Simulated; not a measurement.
# Al on the Ta site (Al_Ta) (epsilon TaN host)

Level of theory: PBE, PAW (plane waves to 420 eV). Details: 72-site cell; 4×4×4 Γ-centred k-points; start: the Ta(2) site; no spin–orbit coupling; not converged in cell size; the relaxation kept the symmetry of the starting site; flagged in the runs: a host that isn't quite at rest in this cell.

Neighbours after relaxation, in Å: of the Al atom: N 2.13, N 2.13, N 2.13, N 2.13, N 2.13, N 2.13.

Formation energies E_f are those of the neutral cell. Chemical conditions: N-richest allowed (Δμ(Ta) = -1.66 eV, Δμ(Al) = -2.07 eV, bounded by Ta3N5 (Cmcm), wurtzite AlN; only phases computed here count, gases as isolated molecules at 0 K); Ta-richest allowed (Δμ(Ta) = -0.41 eV, Δμ(Al) = -0.82 eV, bounded by Ta2N (P-31m), wurtzite AlN; only phases computed here count, gases as isolated molecules at 0 K). Reference phases: Al: fcc Al, Ta: bcc Ta.

| charge | moment (μB) | point group | largest move off a lattice site (Å) | E_f, N-richest allowed (eV) | E_f, Ta-richest allowed (eV) |
|---|---|---|---|---|---|
| 0 | not spin-polarised | C3h | 0.04 | 1.82 | 1.82 |

Point groups are those of the whole cell at tolerances of 0.03 and 0.1 Å ("near" where only the looser one holds); none is given for unsettled states.

Flagged in the runs: a host that isn't quite at rest in this cell.

All states together cost about 30 core-minutes (a rough figure).
